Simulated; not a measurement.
```xyz
2
Lattice="11.0000 0.0000 0.0000 0.0000 11.0000 0.0000 0.0000 0.0000 4.9534" Properties=species:S:1:pos:R:3 pbc="T T T"
Mo     5.5000     5.5000     0.2407
Mo     5.5000     5.5000     2.1369
```

Levels: PBE (plane waves to 420 eV, PAW); PBE with spin-orbit coupling run with an electronic-structure code; r2SCAN (plane waves to 500 eV, PAW); HSE06. Unmarked values and the geometry are of the first. Mesh 1×1×70. Collinear spin, started with parallel moments, which vanish. Periodic along z alone, with about 11 Å of vacuum beside it. A model structure. Symmetry and one short period hold its shape; lower forms weren't sought. Values not marked SOC lack spin–orbit coupling. HSE06 ran on a 1×1×4 mesh and at PBE's edge points. Buckling under compression is shut out by symmetry and the short period.

**Question.** Say what this body is, and give its properties.

**Answer.** Free linear chain of Mo atoms. A hypothetical model.
* **PBE gap**: 0.98 eV, direct at the zone edge
* **electron mass along the axis (PBE)**: 1.7 mₑ
* **hole mass along the axis (PBE)**: 0.095 mₑ
* **valence and conduction edges under the vacuum level (PBE)**: 4.17 and 3.19 eV
* **PBE+SOC gap at this geometry**: 0.90 eV
* **r2SCAN gap at this geometry**: 1.14 eV
* **HSE06 gap at this geometry**: 1.68 eV
* **axial stiffness dF/dε**: 24 nN
